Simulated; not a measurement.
Sn: response to strain

The parent structure is Sn in the diamond structure (space group Fd-3m, No. 227; a = 6.5665 Å).

Strains are applied to the cell and any free atomic positions relax.

Method: r2SCAN, PAW, cutoff 500 eV, spin-orbit coupling left out.

Candidates:
(a) isotropic strain +3.00 %
(b) isotropic strain +2.50 %
(c) isotropic strain +2.00 %

Notes on the quantities. energy relative to the base: free energy F.

Task: Order them by energy relative to the base, lowest first.

Result: (c) isotropic strain +2.00 % (+16 meV/atom), (b) isotropic strain +2.50 % (+24 meV/atom), (a) isotropic strain +3.00 % (+34 meV/atom)

No phonon test of stability was made.
